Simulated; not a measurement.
O interstitial in monoclinic HfO2

Method: PBE, PAW (plane waves to 420 eV). The supercell holds 96 host sites (2×2×2 repeats of a cell of 12 atoms), with a 2×2×2 shifted k-point sampling for the final energies. Site at the start: void with 2O nearest, no. 2. Energies of charged states are corrected for periodic images (point charge plus alignment at distant sites). Dielectric constants: PBE linear response of the host. Host gap at this level: 4.04 eV. Finite-size and sampling errors can reach tenths of an eV here. PBE underestimates the host's gap, which shifts levels and can delocalise carriers. Spin–orbit coupling is left out, which matters for these heavy elements. Each state is the lowest found from its start.

Formation energies E_f are given with the Fermi level at the valence-band maximum. Chemical conditions: Hf-rich (Δμ(O) = -5.19 eV; only phases computed here count, gases as isolated molecules at 0 K); O-rich (Δμ(O) = 0.00 eV; only phases computed here count, gases as isolated molecules at 0 K). Reference phases: O: O2 molecule in a box.

The name describes the start; the neighbours show where the atoms ended.

Charges with a result: +1, 0, −1, −2. Others weren't obtained, and one of them could lie lower, also by skipping a charge.

```json
[
 {"charge": "+1", "moment (μB)": "1.0", "point group": "C1", "largest move off a lattice site (Å)": "0.99", "neighbours of the last O atom of the defect at the end (Å)": "O 1.42, Hf 2.24, Hf 2.26, Hf 2.33", "image correction with alignment (eV)": "0.17", "E_f, Hf-rich (eV)": "6.83", "E_f, O-rich (eV)": "1.64", "above the lowest spin state (eV)": "0.00"},
 {"charge": "0", "moment (μB)": "not spin-polarised", "point group": "C1", "largest move off a lattice site (Å)": "0.79", "neighbours of the last O atom of the defect at the end (Å)": "O 1.49, Hf 2.16, Hf 2.25, Hf 2.32, O 2.44", "image correction with alignment (eV)": "0.00", "E_f, Hf-rich (eV)": "6.96", "E_f, O-rich (eV)": "1.77", "above the lowest spin state (eV)": "0.00"},
 {"charge": "0", "moment (μB)": "2.0", "point group": "Ci", "largest move off a lattice site (Å)": "0.28", "neighbours of the last O atom of the defect at the end (Å)": "Hf 2.22, Hf 2.22, O 2.23, O 2.23, O 2.23, O 2.24", "image correction with alignment (eV)": "0.00", "E_f, Hf-rich (eV)": "7.86", "E_f, O-rich (eV)": "2.67", "above the lowest spin state (eV)": "0.91"},
 {"charge": "−1", "moment (μB)": "1.0", "point group": "C1", "largest move off a lattice site (Å)": "0.66", "neighbours of the last O atom of the defect at the end (Å)": "O 2.09, Hf 2.11, Hf 2.21, Hf 2.31, O 2.33", "image correction with alignment (eV)": "0.00", "E_f, Hf-rich (eV)": "8.62", "E_f, O-rich (eV)": "3.43", "above the lowest spin state (eV)": "0.00"},
 {"charge": "−2", "moment (μB)": "not spin-polarised", "point group": "C1", "largest move off a lattice site (Å)": "0.92", "neighbours of the last O atom of the defect at the end (Å)": "Hf 2.08, Hf 2.13, Hf 2.17, O 2.35, O 2.40", "image correction with alignment (eV)": "0.15", "E_f, Hf-rich (eV)": "9.69", "E_f, O-rich (eV)": "4.50", "above the lowest spin state (eV)": "0.00"}
]
```

Point groups are those of the whole cell at tolerances of 0.03 and 0.1 Å ("near" where only the looser one holds); none is given for unsettled states. The neutral state with 2 μB kept an inversion centre, which all the others left. It may be a saddle held by symmetry, so its 0.91 eV is an upper bound for this spin state.

Not the lowest form: the same atoms on another site or from another start ended lower, by 0.14 eV at charge +1. The levels below are those of this configuration alone.

Transition levels above the valence-band maximum: ε(+1/0) = 0.13 eV; ε(0/−1) = 1.67 eV; ε(−1/−2) = 1.07 eV. The last two are in reverse order, so charge −1 is never the most stable one here: the defect goes straight from 0 to −2 as the Fermi level rises.

Flagged in the runs: a doubtful potential alignment, a host whose relaxation on this sampling wasn't shown to rest, a strain field that reaches the edge of the cell.
